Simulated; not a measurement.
**Worked sum: formation energy of MgO (I4/mmm) from the elements**

We look at the formation energy of MgO (I4/mmm) from the elements. Reaction: Mg (hcp) + 1/2 O2 (gas) → MgO (I4/mmm). Negative: the products are lower in energy. The value is per atom of the solid.

MgO (I4/mmm), 4 atoms in the cell, strained: lattice held at the given values; this is rock salt under a tetragonal strain, built by hand, and not the resting structure of MgO. Conventional cell: a = 2.7330 Å, b = 2.7330 Å, c = 4.4445 Å, α = 90.00°, β = 90.00°, γ = 90.00°.

Setting: static, neutral cells (PAW) whose structures rest at the PBE level. The program runs with its PAW set soft_1. Other levels take these structures. The lattices are those relaxed with PBE or held as stated, so at other levels the solids can be strained, which adds to the spread. The r2SCAN runs included a D4 dispersion term, which is taken off here; PBEsol was run without one. Space groups of crystals are read within 0.01 Å.

Total energies of the cells in eV, at zero smearing width. They compare only within one column; the weights balance every element.

| cell | atoms | weight | r2SCAN | PBEsol |
|---|---|---|---|---|
| MgO (I4/mmm) | 4 | +1 | -4995.89748 | -4951.00098 |
| Mg (hcp) | 2 | −1 | -3852.80982 | -3824.10326 |
| O2 (gas) | 2 | −1 | -1131.97288 | -1116.58054 |

r2SCAN: (-4995.89748) − (-3852.80982) − (-1131.97288) = -11.115 eV; dividing by 4 atoms gives -2.78 eV/atom.

PBEsol: (-4951.00098) − (-3824.10326) − (-1116.58054) = -10.317 eV; dividing by 4 atoms gives -2.58 eV/atom.

What follows from the r2SCAN value: A formula unit of MgO has 2 atoms, so it forms with -2.7787 × 2 = -5.557 eV, or -536.2 kJ/mol at 96.485 kJ/mol per eV.
